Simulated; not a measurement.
Phonon-limited electron mobility of Si (Fd-3m) in cm²/(V·s), PBEsol, finite-displacement electron-phonon coupling, linearised Boltzmann equation run with an electronic-structure code. Condition of this run: hydrostatic pressure -5 GPa (the target of the relaxation). Geometry: relaxed with this functional, without spin-orbit coupling.

```
Condition     μ
---------  ----
150 K      6200
200 K      3200
250 K       ___
300 K      1260
350 K       885
400 K       653
500 K       394
600 K       ___
```

Some entries are withheld; supply them.


- 250 K, μ: 1930
- 600 K, μ: 262

What exponent p of μ ∝ T^−p fits 200 to 400 K (along x)?

p ≈ 2.3; acoustic deformation-potential scattering alone gives 1.5.

Scattering by harmonic phonons alone: no impurities, screening or carrier-carrier scattering, bands fixed at 0 K. From a coarser fine mesh the values given move by up to 5 %. The mesh was bound by memory.
